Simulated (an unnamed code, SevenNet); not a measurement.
## TaN (P-6m2, No. 187, 2 atoms in the cell; start COD 1538016; the formula has other measured phases): properties by level of theory

```csv
level (code),equilibrium lattice constant a (Å),c axis length (Å)
SevenNet-l3i5,…,2.901
LDA (unnamed code),…,2.851
PBE (unnamed code),…,…
PBE-D3(BJ) (unnamed code),2.928,2.881
r²SCAN+rVV10 (unnamed code),2.930,2.880
```

Problem. Some entries are withheld; supply them.

Solution. 
- SevenNet-l3i5, equilibrium lattice constant a (Å): 2.954
- LDA (unnamed code), equilibrium lattice constant a (Å): 2.907
- PBE (unnamed code), equilibrium lattice constant a (Å): 2.950
- PBE (unnamed code), c axis length (Å): 2.898

Caveats: the relaxation could not lower the start's symmetry, so the cell can be a saddle point above a distorted one (SevenNet-l3i5, LDA, PBE, PBE-D3(BJ), r²SCAN+rVV10). The unnamed code's density-functional and Hartree–Fock values are scalar-relativistic unless marked +SOC, with PAW data made under PBE.

Computed values are for the static lattice.
